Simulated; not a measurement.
Data:

```yaml
crystal:
  lattice:
    - [3.01728, 0.00000, 0.00000]
    - [-1.50864, 2.54014, 0.00000]
    - [0.00000, 0.00000, 3.18495]
  atoms:
    - { symbol: Ti, position: [0.00000, 0.00000, 0.00000] }
    - { symbol: B, position: [0.33259, 0.66517, 0.50000] }
    - { symbol: B, position: [0.66741, 0.33483, 0.50000] }
```

No spin polarisation.

Level of theory: PBEsol/PAW, no spin-orbit coupling, earlier PAW set. Γ-centred 13×13×10 mesh, Fermi–Dirac width 0.05 eV.

Predict the band gap, pressure and space group.

Band gap: zero
Pressure (mean of the normal stresses, compression positive): 8.7 GPa
Space group: Cmmm (No. 65)

A case with no gap was solved on a k-mesh chosen for an insulator, which is coarse for it. The cells carry an imposed strain or load. Stability against distortions was not tested. All final runs are without spin polarisation. The cell was made from TiB2 (space group P6/mmm, No. 191) by this change: uniaxial strain ε_yy = −2.79 %.
